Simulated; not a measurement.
Defect migration in rutile GeO2: O vacancy, charge state +2. The step: a nearby O atom hops onto the vacant site; the atom moves 2.04 Å along (-0.32, -0.32, 0.00) of the unit cell; the moving atom starts with neighbours 2 Ge at 1.81, Ge at 2.25 Å and ends with 2 Ge at 1.81, Ge at 2.25 Å. DFT values are from the program (plane-wave PAW, 420 eV unless said) in a cell of 72 host sites, spin-restricted, static, with no finite-size correction. The charge state is imposed; whether it is stable for some Fermi level was not computed. Forms of the defect that were not tried may lie lower. For the PBE band: the saddle point's order was not checked, and it lies on a symmetry element of the cell, where a band can be held.

```json
[
 {"Level": "CHGNet universal potential (has no charge state), its own band", "Forward barrier (eV)": "0.93", "Cost of the band or of the saddle's single point": "-"},
 {"Level": "PBE, one k-point at (0.250, 0.250, 0.250), band relaxed", "Forward barrier (eV)": "0.75", "Cost of the band or of the saddle's single point": "about 9 core-minutes (a rough figure)"},
 {"Level": "PBE, a 2×2×2 k-point mesh shifted by half a step, same geometries", "Forward barrier (eV)": "0.74", "Cost of the band or of the saddle's single point": "about 90 core-seconds (a rough figure)"},
 {"Level": "r2SCAN at 500 eV, one k-point at (0.250, 0.250, 0.250), same geometries", "Forward barrier (eV)": "(withheld)", "Cost of the band or of the saddle's single point": "about 50 core-seconds (a rough figure)"}
]
```

Question: What belongs in the gaps?

Answer: 
- r2SCAN at 500 eV, one k-point at (0.250, 0.250, 0.250), same geometries, Forward barrier (eV): 0.53

The program is a code for electronic structure.
